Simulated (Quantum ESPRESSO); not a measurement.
Output of a Quantum ESPRESSO run (abridged):

```
     G-vector sticks info
     --------------------
     sticks:   dense  smooth     PW     G-vecs:    dense   smooth      PW
     Sum        1879     947    313                43433    15445    2891

     bravais-lattice index     =            7
     lattice parameter (alat)  =       5.6199  a.u.
     unit-cell volume          =     322.6759 (a.u.)^3
     number of atoms/cell      =            3
     number of atomic types    =            2
     number of electrons       =        43.00
     number of Kohn-Sham states=           26
     kinetic-energy cutoff     =      50.0000  Ry
     charge density cutoff     =     400.0000  Ry
     scf convergence threshold =      1.0E-11
     mixing beta               =       0.7000
     number of iterations used =            8  plain     mixing
     Exchange-correlation= SLA  PW   PSX  PSC
                           (   1   4  10   8   0   0   0)

     crystal axes: (cart. coord. in units of alat)
               a(1) = (   0.500000  -0.500000   1.817910 )
               a(2) = (   0.500000   0.500000   1.817910 )
               a(3) = (  -0.500000  -0.500000   1.817910 )

     reciprocal axes: (cart. coord. in units 2 pi/alat)
               b(1) = (  1.000000 -1.000000  0.000000 )
               b(2) = (  0.000000  1.000000  0.275041 )
               b(3) = ( -1.000000  0.000000  0.275041 )

     ./ti_pbesol_v1.4.uspp.F.UPF
     Pseudo is Ultrasoft + core correction, Zval = 12.0
     Using radial grid of  851 points,  6 beta functions with:
     Q(r) pseudized with  6 coefficients,  rinner =    1.000   1.000   1.000
                                                       1.000   1.000

     ./cu_pbesol_v1.2.uspp.F.UPF
     Pseudo is Ultrasoft + core correction, Zval = 19.0
     Using radial grid of  867 points,  6 beta functions with:
     Q(r) pseudized with  8 coefficients,  rinner =    1.150   1.150   1.150
                                                       1.150   1.150

     atomic species   valence    mass     pseudopotential
     Ti               12.00    47.86700     Ti( 1.00)
     Cu               19.00    63.54600     Cu( 1.00)

     16 Sym. Ops., with inversion, found

   Cartesian axes

     site n.     atom                  positions (alat units)
         1        Ti     tau(   1) = (   0.0000000   0.0000000   2.4045864  )
         2        Ti     tau(   2) = (   0.0000000   0.0000000   1.2312343  )
         3        Cu     tau(   3) = (   0.0000000   0.0000000   0.0000000  )

     number of k points=   126  Fermi-Dirac smearing, width (Ry)=  0.0100

     Number of k-points >= 100: set verbosity='high' to print them.

     Dense  grid:    43433 G-vectors     FFT dimensions: (  72,  72,  72)

     Smooth grid:    15445 G-vectors     FFT dimensions: (  50,  50,  50)

     Initial potential from superposition of free atoms

     starting charge      39.9999, renormalised to      43.0000

     negative rho (up, down):  2.510E-03 0.000E+00

     Self-consistent Calculation

     iteration #  1     ecut=    50.00 Ry     beta= 0.70
     Davidson diagonalization with overlap
     ethr =  1.00E-02,  avg # of iterations =  5.0

     total energy              =    -571.62674912 Ry
     estimated scf accuracy    <      89.04314273 Ry

     iteration #  2     ecut=    50.00 Ry     beta= 0.70
     Davidson diagonalization with overlap
     ethr =  1.00E-02,  avg # of iterations = 10.5

     negative rho (up, down):  8.346E-05 0.000E+00

     total energy              =    -599.00361981 Ry
     estimated scf accuracy    <     428.77949462 Ry

     iteration #  3     ecut=    50.00 Ry     beta= 0.70
     Davidson diagonalization with overlap
     ethr =  1.00E-02,  avg # of iterations =  6.4

     negative rho (up, down):  3.936E-04 0.000E+00

     total energy              =    -645.20717543 Ry
     estimated scf accuracy    <      36.27460884 Ry

   [... 35 blocks of this kind left out ...]

     iteration # 39     ecut=    50.00 Ry     beta= 0.70
     Davidson diagonalization with overlap
     ethr =  1.00E-13,  avg # of iterations =  1.4

     negative rho (up, down):  1.144E-03 0.000E+00

     total energy              =    -641.82873268 Ry
     estimated scf accuracy    <          3.3E-11 Ry

     iteration # 40     ecut=    50.00 Ry     beta= 0.70
     Davidson diagonalization with overlap
     ethr =  1.00E-13,  avg # of iterations =  2.2

     negative rho (up, down):  1.144E-03 0.000E+00

     End of self-consistent calculation

     Number of k-points >= 100: set verbosity='high' to print the bands.

     the Fermi energy is    13.4733 ev

!    total energy              =    -641.82873268 Ry
     estimated scf accuracy    <          2.5E-12 Ry
     smearing contrib. (-TS)   =      -0.01049937 Ry
     internal energy E=F+TS    =    -641.81823331 Ry

     The total energy is F=E-TS. E is the sum of the following terms:
     one-electron contribution =    -411.02079453 Ry
     hartree contribution      =     222.75251941 Ry
     xc contribution           =     -73.98670183 Ry
     ewald contribution        =    -379.56325636 Ry

     convergence has been achieved in  40 iterations

     negative rho (up, down):  1.144E-03 0.000E+00

     Forces acting on atoms (cartesian axes, Ry/au):

     atom    1 type  1   force =    -0.00000000    0.00000000    0.00087276
     atom    2 type  1   force =     0.00000000    0.00000000   -0.00087276
     atom    3 type  2   force =     0.00000000    0.00000000   -0.00000000

     Total force =     0.001234     Total SCF correction =     0.000000

     negative rho (up, down):  1.144E-03 0.000E+00
          total   stress  (Ry/bohr**3)                   (kbar)     P=      -85.48
  -0.00058919  -0.00000000   0.00000000          -86.67       -0.00        0.00
   0.00000000  -0.00058919   0.00000000            0.00      -86.67        0.00
   0.00000000   0.00000000  -0.00056477            0.00        0.00      -83.08

   JOB DONE.
```

Problem. Reconstruct the input of this run.

Solution. Other spellings and defaults could give the same log, and not every line can be read from it. The input that was run (DFT, PBEsol, plane waves, GBRV 1.5 ultrasoft (PBESOL) pseudopotentials):

```fortran
&CONTROL
   calculation = 'scf'
   prefix = 'Ti2Cu'
   outdir = './tmp'
   pseudo_dir = './'
   tprnfor = .true.
   tstress = .true.
/
&SYSTEM
   ibrav = 7
   A = 2.973942000
   C = 10.812720000
   nat = 3
   ntyp = 2
   ecutwfc = 50
   ecutrho = 400
   occupations = 'smearing'
   smearing = 'fd'
   degauss = 0.0099958
/
&ELECTRONS
   conv_thr = 1.0e-11
   mixing_beta = 0.7
/
ATOMIC_SPECIES
Ti    47.8670  ti_pbesol_v1.4.uspp.F.UPF
Cu    63.5460  cu_pbesol_v1.2.uspp.F.UPF
ATOMIC_POSITIONS {bohr}
Ti    0.000000000    0.000000000   13.513621433
Ti    0.000000000    0.000000000    6.919458029
Cu    0.000000000    0.000000000    0.000000000
K_POINTS {automatic}
11 11 11  0 0 0
```

The starting cell comes from a database of computed structures (which also holds hypothetical and non-ambient phases and stackings), without a prior relaxation at this level. Its lattice was rescaled by a random factor within 2.5 % of one. Spin polarisation is off. With a pressure of about -9 GPa the cell is away from its equilibrium volume at this level.
